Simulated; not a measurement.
The work function (top / bottom face where they differ) in a series of structures.

Cell A: a slab of Cu (fcc, Fm-3m) cut along (111), 30 atoms, hexagonal cell of 5.13 Å (22.8 Å²), symmetry P-3m1 within 0.02 Å, 14.4 Å thick under 15 Å of vacuum, in-plane vectors held at the crystal's; planes from bottom to top: H | Cu4 × 7 | H; added, foreign or displaced atoms, above the top plane and below the bottom plane: two times H bound to 3 Cu at 1.73 Å; spin state with PBE: run without spin, k-point mesh 10×10×1.
```xyz
30
Lattice="5.1334 0.0000 0.0000 2.5667 4.4456 0.0000 0.0000 0.0000 29.5157" Properties=species:S:1:pos:R:3 pbc="T T T"
Cu    -0.0015    -0.0009     8.4491
Cu     2.5682    -0.0009     8.4491
Cu     1.2833     2.2246     8.4491
Cu     3.8500     2.2228     8.5455
Cu     1.2833     0.7409    10.5034
Cu     3.8500     0.7420    10.5939
Cu     2.5676     2.9632    10.5939
Cu     5.1325     2.9632    10.5939
Cu     5.1400     1.4780    12.6616
Cu     2.5600     1.4780    12.6616
Cu     6.4167     3.7047    12.6638
Cu     3.8500     3.7124    12.6616
Cu     0.0000     0.0000    14.7579
Cu     2.5667     0.0000    14.7579
Cu     1.2833     2.2228    14.7579
Cu     3.8500     2.2228    14.7579
Cu     1.2833     0.7409    16.8519
Cu     3.8500     0.7333    16.8541
Cu     2.5600     2.9676    16.8541
Cu     5.1400     2.9676    16.8541
Cu     5.1325     1.4824    18.9218
Cu     2.5676     1.4824    18.9218
Cu     6.4167     3.7047    19.0123
Cu     3.8500     3.7037    18.9218
Cu     0.0015     0.0009    21.0666
Cu     2.5652     0.0009    21.0666
Cu     1.2833     2.2211    21.0666
Cu     3.8500     2.2228    20.9702
H      1.2833     0.7409    21.9673
H      6.4167     3.7047     7.5484
```

Cell B: a slab of Cu (fcc, Fm-3m) cut along (111), 16 atoms, oblique cell of 5.13 × 2.57 Å (11.4 Å²), symmetry P2/m within 0.02 Å, 14.4 Å thick under 15 Å of vacuum, in-plane vectors held at the crystal's; planes from bottom to top: H | Cu2 × 7 | H; added, foreign or displaced atoms, above the top plane and below the bottom plane: two times H bound to 3 Cu at 1.71–1.75 Å; spin state with PBE: run without spin, k-point mesh 10×21×1.
```xyz
16
Lattice="5.1334 0.0000 0.0000 1.2833 2.2228 0.0000 0.0000 0.0000 29.5157" Properties=species:S:1:pos:R:3 pbc="T T T"
Cu     0.0184    -0.0094     8.3919
Cu     2.5847    -0.0092     8.5009
Cu     1.2855     0.7403    10.5263
Cu     3.8494     0.7419    10.6110
Cu     5.1399     1.4783    12.6640
Cu     2.5600     1.4862    12.6590
Cu     0.0000     0.0000    14.7579
Cu     2.5667     0.0000    14.7579
Cu     1.2768     0.7446    16.8517
Cu     3.8568     0.7366    16.8567
Cu     5.1312     1.4825    18.9894
Cu     2.5673     1.4809    18.9047
Cu    -0.0184     0.0094    21.1238
Cu     2.5487     0.0092    21.0148
H      1.2770     0.7432    21.9679
H      5.1398     1.4796     7.5478
```

Cell C: a slab of Cu (fcc, Fm-3m) cut along (111), 9 atoms, hexagonal cell of 2.57 Å (5.7 Å²), symmetry P-3m1 within 0.02 Å, 14.4 Å thick under 15 Å of vacuum, in-plane vectors held at the crystal's; planes from bottom to top: H | Cu × 7 | H; added, foreign or displaced atoms, above the top plane and below the bottom plane: two times H bound to 3 Cu at 1.70 Å; spin state with PBE: run without spin, k-point mesh 21×21×1.
```xyz
9
Lattice="2.5667 0.0000 0.0000 1.2833 2.2228 0.0000 0.0000 0.0000 29.5157" Properties=species:S:1:pos:R:3 pbc="T T T"
Cu     0.0000     0.0000     8.3959
Cu     1.2833     0.7409    10.5710
Cu     2.5667     1.4819    12.6603
Cu     0.0000     0.0000    14.7579
Cu     1.2833     0.7409    16.8554
Cu     2.5667     1.4819    18.9447
Cu     0.0000     0.0000    21.1198
H      1.2833     0.7409    21.9563
H      2.5667     1.4819     7.5594
```

Plane-wave PAW calculations with the program, its default PAW set, cutoff 420 eV, 500 eV for r2SCAN. The structures are at rest with PBE, within the held lattices; other levels are single points on them. Neutral cells; Fermi-Dirac smearing of at most 0.10 eV in the solids, energies taken to zero width. The lattices are those relaxed with PBE, so at other levels the solids can be strained, which adds to the spread. Larger cells are relaxed from a start prepared with the learned potential CHGNet till forces fall under 0.03 eV/Å, which some starts already meet. Cells are local rest points, mostly with their start's symmetry. No correction for cell size. A dispersion term ran beside these levels; it doesn't touch the electrons. Vacuum level less Fermi level; the slabs are metallic.

Q: What does PBE give for the work function (top / bottom face where they differ) of each cell (eV)?

A: 
```
cell   PBE
----  ----
A     4.81
B     4.83
C     4.83
```

With PBE the top face's value differs by no more than 0.02 eV between the cells.

Q: How do the other levels compare?

A: 
| system | r2SCAN |
|---|---|
| A | 4.84 |
| B | 4.88 |
| C | 4.95 |

With r2SCAN the top face's value is lowest for A and highest for C.
